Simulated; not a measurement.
H on the unreconstructed (001) (indexed on the two-atom tetragonal cell) surface of TiAl (top plane Ti), one in a 2x2 cell, energies for each (31.9 Å²). Energies are against ½ H2(g), without zero-point or thermal terms; each row is named by its start.

Computed with PBE (plane waves to 420 eV, PAW).

Question: Which site binds most strongly?
(A) top Ti
(B) hollow Ti-Ti-Ti-Ti over Al at depth 1.9 Å
(C) bridge Ti-Ti (span 2.8 Å)

Answer: B, hollow Ti-Ti-Ti-Ti over Al at depth 1.9 Å. Adsorption energies: hollow Ti-Ti-Ti-Ti over Al at depth 1.9 Å -1.06 eV; bridge Ti-Ti (span 2.8 Å) -0.79 eV; top Ti -0.09 eV.
